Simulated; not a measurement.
Cell and atoms of amorphous In$_{16}$Sb$_{4}$O$_{34}$: The frame is taken from the quench, at a set temperature of 300 K (mean kinetic temperature of the stretch 310 K), run with the CHGNet potential and a short-range wall. O atoms were pushed apart under 1.9 Å during the dynamics, to hinder bonds among them. The volume is set by the preparation, not predicted. It is a model cell: composition and starting density were chosen by hand, and all elements were melted together. Formal charges balance with In(III), Sb(V) and O(-II). Levels lie close to the Fermi energy in this frame, and no moments were tried. The stretch lasted under a few ps.

```
In8O17Sb2
1.0
    9.17663     0.00000     0.00000
    0.00000     9.17663     0.00000
    0.00000     0.00000     9.17663
In Sb O
16 4 34
Direct
  0.82066   0.52599   0.67088
  0.64488   0.21028   0.74707
  0.36404   0.65081   0.25552
  0.84079   0.07017   0.11176
  0.37744   0.32562   0.11293
  0.07823   0.53372   0.96867
  0.21461   0.02537   0.87513
  0.25356   0.78975   0.56756
  0.99203   0.05195   0.57016
  0.13928   0.97148   0.22889
  0.69675   0.25593   0.38229
  0.80549   0.84273   0.80481
  0.63664   0.86510   0.42418
  0.71829   0.53587   0.07896
  0.04583   0.38375   0.32898
  0.49930   0.62772   0.82678
  0.50863   0.93401   0.03122
  0.91560   0.71564   0.32086
  0.22571   0.36804   0.70067
  0.37282   0.18355   0.44276
  0.04280   0.47713   0.75451
  0.41259   0.12413   0.97963
  0.11054   0.19224   0.73729
  0.46603   0.53973   0.08483
  0.93708   0.54739   0.15737
  0.41657   0.26506   0.64457
  0.55554   0.07807   0.49138
  0.88814   0.65815   0.88499
  0.66767   0.71252   0.66938
  0.63770   0.76152   0.98649
  0.71374   0.67372   0.29223
  0.93494   0.87484   0.17648
  0.09538   0.88275   0.71021
  0.23029   0.01288   0.47228
  0.29374   0.15450   0.24981
  0.73387   0.33998   0.57652
  0.86903   0.87651   0.45529
  0.63279   0.98953   0.21015
  0.13829   0.76633   0.34765
  0.77467   0.30573   0.16013
  0.66402   0.41423   0.87011
  0.43446   0.74500   0.44280
  0.48359   0.33743   0.33523
  0.30942   0.59253   0.68974
  0.34657   0.85001   0.13698
  0.06086   0.07153   0.03687
  0.26542   0.37696   0.91265
  0.68921   0.03702   0.93113
  0.93815   0.54631   0.44802
  0.81196   0.05545   0.70435
  0.20355   0.46946   0.18808
  0.93985   0.17582   0.38403
  0.40618   0.88123   0.82578
  0.21300   0.34109   0.48375
```

Level of theory: PBE, scalar-relativistic without spin-orbit coupling (plane waves to 420 eV, PAW). Sampling: the zone centre alone; Fermi-Dirac width 0.02 eV; no spin polarisation. One k-point is coarse where levels lie close to the Fermi energy, as here: forces can move by some tenths of an eV/Å on a denser mesh.

**Question.** What static pressure (without the ions' kinetic part) does the frame have on this sampling and cutoff?

**Answer.** -12.7 kbar

**Question.** Which atoms bear the largest forces, and how large is the r.m.s. force component?

**Answer.** Sb17 (2.65 eV/Å along [0.71, 0.48, -0.51]), In11 (2.40 eV/Å along [0.36, -0.11, -0.93]), In12 (2.17 eV/Å along [-0.27, 0.96, 0.03]), In4 (2.14 eV/Å along [-0.71, 0.69, -0.17]), In10 (2.06 eV/Å along [0.92, 0.20, 0.34]), Sb18 (1.83 eV/Å along [0.90, -0.01, -0.43]), O36 (1.50 eV/Å along [0.10, 0.32, 0.94]), O41 (1.44 eV/Å along [-0.20, 0.87, -0.44]). The r.m.s. component is 0.70 eV/Å.
